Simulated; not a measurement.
The size of the site moment on Na in a series of structures.

Cell A: Na (bcc, Im-3m), 2 atoms in the cell, strained: lattice held at the given values, k-point mesh 11×11×11 on the run's own vectors.
```xyz
2
Lattice="4.2900 0.0000 0.0000 0.0000 4.2900 0.0000 0.0000 0.0000 4.2900" Properties=species:S:1:pos:R:3 pbc="T T T"
Na     0.0000     0.0000     0.0000
Na     2.1450     2.1450     2.1450
```

Cell B: Na (bcc, Im-3m), 2 atoms in the cell, strained: lattice held at the given values, k-point mesh 8×8×8 on the run's own vectors.
```
Na
1.0
    6.18725     0.00000     0.00000
    0.00000     6.18725     0.00000
    0.00000     0.00000     6.18725
Na
2
Cartesian
  0.00000   0.00000   0.00000
  3.09363   3.09363   3.09363
```

Cell C: Na (bcc, Im-3m), 2 atoms in the cell, strained: lattice held at the given values; spin state with PBE: moments up on 1 and down on 1 atoms, net moment 0.0 μB a cell, k-point mesh 6×6×6 on the run's own vectors.
```
CELL_PARAMETERS angstrom
      8.58000     0.00000     0.00000
      0.00000     8.58000     0.00000
      0.00000     0.00000     8.58000
ATOMIC_POSITIONS crystal
  Na 0.00000 0.00000 0.00000
  Na 0.50000 0.50000 0.50000
```
Directions of the spins with PBE, in the order of the atoms (0 for none): + -.

Plane-wave PAW calculations with the program, its default PAW set, cutoff 420 eV. The structures are at rest with PBE+D3(BJ), within the held lattices; other levels are single points on them. Neutral cells; Fermi-Dirac smearing of at most 0.10 eV in the solids, energies taken to zero width. The lattices are those relaxed with PBE+D3(BJ) or held as stated, so at other levels the solids can be strained. Spin states are those reached from the starting moments, not proven ground states. A dispersion term ran beside these levels; it doesn't touch the electrons. Spin density integrated in a sphere around each atom; mean over the atoms, with the range where they differ.

Values (μB):

```
system   PBE
------  ----
A       0.00
B       0.00
C       0.82
```

With PBE the value is lowest for A and B and highest for C.
